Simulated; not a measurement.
H on the 1x1 (110) surface of 3C silicon carbide (cut with top plane C + Si), one in a 2x2 cell, energies for each (54.3 Å²). Energies are against ½ H2(g), without zero-point or thermal terms; each row is named by its start.

Host crystal: 3C silicon carbide, with a band gap (PBE, scalar-relativistic without spin-orbit coupling).

These are PBE (plane waves to 420 eV, PAW) values and carry that method's errors.

Slab: 49 atoms, 7.7 Å thick at the start under the adsorbate (thin: gaps and levels are the slab's own); k 3x3x1, smearing 0.01 eV, dipole-corrected; 24 atoms held, the rest relaxed; each run with such symmetry as its start has; spin-polarised, no spin-orbit, no U, no dispersion correction.

A negative adsorption energy means that the adsorbate is more stable on the surface than in its reference. Starts that drift may end in the same place. Heights count from the host atoms within 0.3 Å of the top one. Moments of ungapped slabs depend on the mesh. In the rows at -1.28 eV, and probably in the one at 1.10 eV, whose vacuum step changes by nearly as much, part of the added electron goes to the bare bottom face, so their vacuum steps, and to some degree their energies, depend on this thin slab with two bare faces. The start in the hollow beside Si was held to a mirror plane, so its end at 1.10 eV may be a saddle and not a stable site.

```json
[
 {"starting site": "top C", "E_ads (eV)": "-1.28", "height (Å)": "0.97", "nearest host atom (Å)": "C 1.10", "bonded to": "C", "change of the vacuum step (eV)": "-0.95", "lateral drift (Å)": "0.6", "moment (μB)": "0.1"},
 {"starting site": "top Si", "E_ads (eV)": "-0.24", "height (Å)": "1.32", "nearest host atom (Å)": "Si 1.49", "bonded to": "Si", "change of the vacuum step (eV)": "-0.11", "lateral drift (Å)": "1.0", "moment (μB)": "1.0"},
 {"starting site": "over Si at depth 1.5 Å", "E_ads (eV)": "-1.28", "height (Å)": "0.97", "nearest host atom (Å)": "C 1.10", "bonded to": "C", "change of the vacuum step (eV)": "-0.95", "lateral drift (Å)": "0.5", "moment (μB)": "0.1"},
 {"starting site": "over C at depth 1.5 Å", "E_ads (eV)": "-0.24", "height (Å)": "1.32", "nearest host atom (Å)": "Si 1.49", "bonded to": "Si", "change of the vacuum step (eV)": "-0.11", "lateral drift (Å)": "0.3", "moment (μB)": "1.0"},
 {"starting site": "hollow beside Si", "E_ads (eV)": "1.10", "height (Å)": "0.71", "nearest host atom (Å)": "C 1.64", "bonded to": "Si", "change of the vacuum step (eV)": "-0.77", "lateral drift (Å)": "0.5", "moment (μB)": "0.0"},
 {"starting site": "hollow C-C-Si-Si", "E_ads (eV)": "-0.24", "height (Å)": "1.33", "nearest host atom (Å)": "Si 1.49", "bonded to": "Si", "change of the vacuum step (eV)": "-0.11", "lateral drift (Å)": "1.1", "moment (μB)": "1.0"},
 {"starting site": "bridge C-Si (span 3.9 Å)", "E_ads (eV)": "-0.24", "height (Å)": "1.32", "nearest host atom (Å)": "Si 1.49", "bonded to": "Si", "change of the vacuum step (eV)": "-0.10", "lateral drift (Å)": "1.1", "moment (μB)": "1.0"}
]
```
